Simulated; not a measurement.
H on the 1x1 (001) (indexed on the two-atom tetragonal cell) surface of TiAl (cut with top plane Ti), one in a 1x1 cell, energies for each (8.0 Å²). Energies are against ½ H2(g), without zero-point or thermal terms; each row is named by its start.

Method: PBE (plane waves to 420 eV, PAW).

Model: 5-atom slab plus one H, 7.9 Å thick at the start under the adsorbate (thin: gaps and levels are the slab's own), 10x10x1 mesh, Fermi-Dirac 0.1 eV, dipole correction, 2 atoms held, the rest relaxed; each run with such symmetry as its start has, which keeps H from moving sideways (zero drift doesn't show that a site is a minimum); no spin, no spin-orbit, no U, no dispersion correction.

A negative adsorption energy means that the adsorbate is more stable on the surface than in its reference. Heights count from the host atoms within 0.3 Å of the top one.

| starting site | E_ads (eV) | height (Å) | nearest host atom (Å) | bonded to | Δ work function (eV) | lateral drift (Å) |
|---|---|---|---|---|---|---|
| top Ti | 0.27 | 1.73 | Ti 1.73 | Ti | 2.55 | 0.0 |
| hollow Ti-Ti-Ti-Ti over Al at depth 1.9 Å | -1.01 | 0.75 | Ti 2.13 | Ti | -0.50 | 0.0 |
| bridge Ti-Ti (span 2.8 Å) | -0.67 | 1.22 | Ti 1.87 | Ti | 0.62 | 0.0 |
